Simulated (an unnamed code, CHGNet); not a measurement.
For AgSbTe2 (R-3m, No. 166, 4 atoms in the cell; start mp-12360), the machine-learned potential CHGNet-r²SCAN (trained on r²SCAN data) gives:

| Quantity | Value |
|---|---|
| lattice constant a | 4.273 Å |
| lattice parameter c | 21.597 Å |

**Question.** What does r²SCAN (PAW; the unnamed code) give for the same quantities?

**Answer.** 
- lattice constant a: 4.338 Å (increases by 1.5 %)
- lattice parameter c: 20.879 Å (shrinks by 3.3 %)

Changes are worked out from the printed values.

Unless a cell is named, each level is at its own relaxed cell (CHGNet-r²SCAN 28.45, r²SCAN 28.35 Å³/atom).

Caveats: the relaxation could not lower the start's symmetry, so the cell can be a saddle point above a distorted one (CHGNet-r²SCAN, r²SCAN). The unnamed code's density-functional and Hartree–Fock values are scalar-relativistic unless marked +SOC, with PAW data made under PBE.

A start named mp-… is a Materials Project structure, which need not be a measured phase.
